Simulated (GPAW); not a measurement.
σxx against uniaxial strain in zinc-blende SiC (space group 216): C11 (GPAW, PBE)

```
SiC
1.0
    0.00000     2.19456     2.19456
    2.16164     0.00000     2.19456
    2.16164     2.19456     0.00000
Si C
1 1
Direct
  0.00000   0.00000   0.00000
  0.75000   0.75000   0.75000
```

Computed with PBE, GPAW PAW datasets PBE (gpaw-data 1.0.1) (plane waves; GPAW). Settings: mode = pw; ecut = 1040 eV; xc = PBE; kpts = 14 14 14; mesh shift (steps) = 0 0 0; occupations.name = fermi-dirac; occupations.width = 0.01 eV; nbands = -8; convergence.density = 1e-06 e/electron; convergence.energy = 1e-06 eV/electron; convergence.bands = -6; symmetry.symmorphic = false; symmetry.tolerance = 0.0005; maxiter = 150. The cell above is the first row's. The rows stretch one cube axis (x) by the strain ε and hold the other two. Stress is positive in tension. In all rows fractional positions and the k mesh are held.

| ε (%) | σxx (GPa) |
|---|---|
| -1.5 | ? |
| -1.0 | -3.72 |
| -0.5 | -1.80 |
| 0.0 | 0.11 |
| 0.5 | 2.02 |
| 1.0 | 3.91 |
| 1.5 | 5.78 |
| 2.0 | 7.65 |

The 7 complete rows are fitted with a parabola, σxx against ε. Least squares gives σxx = 0.115 + 3.8140·ε - 0.0233·ε². Residuals (row less fit): 0.002, -0.002, -0.005, 0.004, 0.004, -0.004, 0.000; standard error 0.004 (degrees of freedom: 4). The slope at ε = 0, 3.8140 GPa per cent, gives C11 ≈ 100 × 3.8140 = 381 GPa, for the static lattice.

**Question.** Estimate the missing σxx (ε = -1.5); what did the run itself give?

**Answer.** σxx = 0.115 + 3.8140 × (-1.5) - 0.0233 × (-1.5)² = -5.658 GPa. The calculation gives -5.66 GPa, which the fit meets to the printed digits. The row lies outside the fitted rows, so this is an extrapolation. From the scatter of the fitted rows alone, a prediction at this place has a standard error of 0.008 GPa, so the miss is 0.2 times that.

Carrying the step between the two nearest rows on in a straight line would have given -5.64, off by 0.02; series whose last step already gives the withheld value aren't shown. The reference cell has the volume at which an earlier scan in this program and functional put its minimum by a fit. This is the 3C polytype. The runs keep the symmetry of the cell, so they don't test it for distortions. The unstrained cell stands at a pressure of -0.11 GPa, and the constants belong to that pressure. By symmetry this strain leaves no force on the atoms; the largest in the rows is 0.000 eV/Å. Cutoffs and mesh are single choices, not tested for convergence of this quantity. Series with a scatter that would blur these digits, or in which a gap closes, are not shown. Strain series were run only where this level's volume lies within 10 % of a first guess from the measured size.
